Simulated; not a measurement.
Partial pair distribution functions of a relaxed model of amorphous Sn30O60, broadened by 0.06 Å; density 6.45 g/cm³. Computed with PBE, scalar-relativistic without spin-orbit coupling (plane waves to 420 eV, PAW).

The cell was made by melting and quenching with the CHGNet potential and then relaxed with DFT. O atoms were pushed apart under 1.9 Å during the dynamics, to hinder bonds among them. The hot cell started wider than the set density and was brought back towards it in steps. It is the lowest in DFT energy of 4 quenches. It is a model cell: composition and starting density were chosen by hand, and all elements were melted together. No dispersion term was used. A short ab initio anneal came between quench and relaxation. Its density started from a set value of 6.39 and ended at 6.45 g/cm³. The quench (nominally 170 K/ps over its main leg) was far faster than any real one, so the model tends to hold more defects than a real film. Values belong to this one cell and scatter from quench to quench. Volume and shape were free in the relaxation. On a 2×2×2 Γ-centred mesh force components of up to 0.15 eV/Å stay, since the relaxation ran on the zone centre alone.

| r (Å) | g Sn-O | g O-O | g Sn-Sn |
|---|---|---|---|
| 1.35 | 0.00 | 0.02 | 0.00 |
| 1.45 | 0.00 | 0.14 | 0.00 |
| 1.55 | 0.00 | 0.08 | 0.00 |
| 1.65 | 0.00 | 0.00 | 0.00 |
| 1.75 | 0.00 | 0.00 | 0.00 |
| 1.85 | 0.06 | 0.00 | 0.00 |
| 1.95 | 1.56 | 0.00 | 0.00 |
| 2.05 | 7.47 | 0.00 | 0.00 |
| 2.15 | 7.44 | 0.00 | 0.00 |
| 2.25 | 2.84 | 0.02 | 0.00 |
| 2.35 | 0.96 | 0.10 | 0.00 |
| 2.45 | 0.24 | 0.37 | 0.00 |
| 2.55 | 0.13 | 1.21 | 0.00 |
| 2.65 | 0.11 | 2.15 | 0.00 |
| 2.75 | 0.11 | 2.34 | 0.00 |
| 2.85 | 0.14 | 2.42 | 0.01 |
| 2.95 | 0.11 | 2.62 | 0.13 |
| 3.05 | 0.18 | 2.27 | 0.48 |
| 3.15 | 0.32 | 1.76 | 1.23 |
| 3.25 | 0.28 | 1.52 | 1.72 |
| 3.35 | 0.50 | 0.84 | 2.73 |
| 3.45 | 0.56 | 0.83 | 2.29 |
| 3.55 | 0.68 | 0.72 | 1.85 |
| 3.65 | 1.00 | 0.60 | 2.64 |
| 3.75 | 1.10 | 0.54 | 2.51 |
| 3.85 | 1.29 | 0.48 | 2.50 |
| 3.95 | 1.22 | 0.63 | 2.12 |
| 4.05 | 1.07 | 0.92 | 1.23 |
| 4.15 | 1.02 | 1.08 | 0.78 |
| 4.25 | 0.99 | 0.82 | 0.56 |
| 4.35 | 1.00 | 0.64 | 0.47 |
| 4.45 | 1.14 | 0.62 | 0.41 |
| 4.55 | 1.50 | 0.54 | 0.48 |
| 4.65 | 1.70 | 0.60 | 0.32 |
| 4.75 | 1.61 | 0.82 | 0.32 |
| 4.85 | 1.36 | 0.95 | 0.45 |
| 4.95 | 1.19 | 1.14 | 0.69 |
| 5.05 | 1.12 | 1.15 | 0.81 |
| 5.15 | 0.88 | 1.15 | 0.67 |

Within 2.54 Å each Sn has 6.03 O neighbours on average.
